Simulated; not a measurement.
Base system: LiCl in the rock salt structure (space group Fm-3m, No. 225; a = 5.1504 Å). Axes: x, y, z lie along the cube axes.

Computed with PBE, PAW, 420 eV (no spin-orbit coupling).

For the base:

| Property | Value |
|---|---|
| Band gap | 6.26 eV |
| Electron mass | 0.47 mₑ (at Γ) |

Now apply this change: tensile biaxial strain of 1.25 % in the plane normal to [111], as in epitaxy on a mismatched substrate; the out-of-plane cell vector and the atoms relax.

What does the calculation give for the band gap after the change?

The band gap decreases by 0.173 eV, from 6.26 eV to 6.08 eV.

Predict the new electron mass.

The electron mass remains 0.47 mₑ (at Γ).

Estimate the effect on the out-of-plane strain.

The out-of-plane strain comes out as -0.59 %.

Estimate the effect on the in-plane stress.

The mean in-plane stress (compression positive) comes out as -0.9 GPa.

Effective masses come from finite differences of ±0.01 Å⁻¹. Gaps are read on the SCF mesh and a high-symmetry path. Stability against distortions was not tested.
